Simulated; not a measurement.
Response to strain in WSi2

The reference is WSi2 (space group I4/mmm, No. 139; a = 3.2289 Å, c = 7.8697 Å; relaxed with 0.1 eV smearing). Axes: x, y, z lie along a, b, c of the conventional cell.

Strains are applied to the cell and any free atomic positions relax.

Method: PBE (plane waves to 420 eV, PAW, no spin-orbit coupling).

Notes on the quantities. energy relative to the base: free energy F.

| uniaxial strain ε_xx (%) | energy relative to the base (meV/atom) |
|---|---|
| 0 | 0.0 |
| 0.5 | 0.4 |
| 1 | 1.7 |
| 1.5 | 3.9 |
| 2 | 6.8 |
| 2.5 | ? |
| 3 | 15.0 |

Question: Fit ΔE = Aε² + Bε³ (ε in %) to the rows shown and predict the withheld row.

Answer: Least squares on the printed values gives A = 1.77 and B = -0.034 meV/atom (largest residual 0.0 meV/atom); this predicts 10.5 meV/atom, and the run gives 10.5 meV/atom, in agreement.

Whether these cells are dynamically stable was not tested. The final runs are not spin-polarised.

The program is a first-principles code.
